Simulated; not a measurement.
Here is the system:

```
InP
1.0
   -0.03401     2.93790     3.00340
    2.93790    -0.03401     3.00340
    2.90389     2.90389     0.00000
In P
1 1
Direct
  0.99819   0.99819   0.00181
  0.25181   0.25181   0.24819
```

Calculation: r2SCAN with spin-orbit coupling, rigid bands (plane waves, PAW). Condition of this run: biaxial stress in (110) of -2 GPa (compression positive) (the target of the relaxation). How the cell was made: cell and atoms relaxed with PBEsol, then loaded as said.

What conductivity effective mass do dilute holes have at 300 K?

0.26 (x), 0.26 (y), 0.54 (z) mₑ, each from the conductivity along that Cartesian axis for a field along it. The equal x and y values don't mean that the xy plane is isotropic: under this stress the principal axes lie along the diagonals x+y and x−y, and holes are much lighter along x+y than along x−y.

What conductivity effective mass do dilute electrons have at 300 K?

0.080 (x), 0.080 (y), 0.084 (z) mₑ.

And the band gap?

0.86 eV at this level; semilocal functionals usually fall short of the measured gap.

Rigid bands, one relaxation time for all states, no polarons. Geometry: cell and atoms relaxed with PBEsol.
